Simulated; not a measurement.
Start from HfS2 in the CdI2 type structure (space group P-3m1, No. 164; a = 3.606 Å, c = 5.768 Å; layered, stacked along the Cartesian z axis).

Structures relaxed with Kohn–Sham DFT with the PBE-D3(BJ) functional, run with PAW and 420 eV plane waves, no SOC.

Base:

Simulated powder pattern, Cu Kα1, λ = 1.54056 Å (kinematic, ideal powder, no thermal factors, no anomalous dispersion; the 8 strongest lines at most, above 2 %, up to 2θ = 90°):

| 2θ (°) | I/Imax (%) | hkl |
|---|---|---|
| 15.35 | 87 | (001) |
| 28.56 | 41 | (100) |
| 32.58 | 100 | (011) |
| 42.64 | 61 | (102) |
| 50.59 | 24 | (110) |
| 53.19 | 23 | (111) |
| 56.13 | 21 | (103) |
| 61.48 | 17 | (201) |

Perturbation: an isotropic linear strain of −1.50 %, atoms relaxed at fixed cell.

After the change:

Simulated powder pattern, Cu Kα1, λ = 1.54056 Å (kinematic, ideal powder, no thermal factors, no anomalous dispersion; the 8 strongest lines at most, above 2 %, up to 2θ = 90°):

```
2θ (°)  I/Imax (%)    hkl
------  ----------  -----
15.59           83  (001)
29.01           40  (100)
33.09          100  (011)
43.32           60  (102)
51.41           24  (110)
54.06           22  (111)
57.07           20  (103)
62.52           16  (201)
```

The indices refer to the base's conventional cell; one index is shown for lines that coincide.

Stability against distortions was not tested.
